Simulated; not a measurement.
Bi, element substitutions

Consider Bi in the A7 type structure (space group R-3m, No. 166; a = 4.522 Å, c = 12.028 Å (hexagonal axes); layered).

Each row replaces one element on all its sites; cell and atoms are relaxed.

All numbers come from r2SCAN+rVV10, PAW, 500 eV (without spin-orbit coupling), earlier PAW set.

```tsv
variant	shortest interatomic distance	density
base	3.069 Å	9.78 g/cm³
Bi → As	2.516 Å	5.68 g/cm³
Bi → W	2.722 Å	18.83 g/cm³
Bi → Pb	3.210 Å	10.66 g/cm³
```

Stability against distortions was not tested. As relaxed here, W is a hypothetical phase, not in the database extracts checked. All final runs are without spin polarisation. W and Pb changed shape or symmetry markedly on relaxing and may have left the parent's structure type. This is not the structure that Pb has at room temperature and ambient pressure.
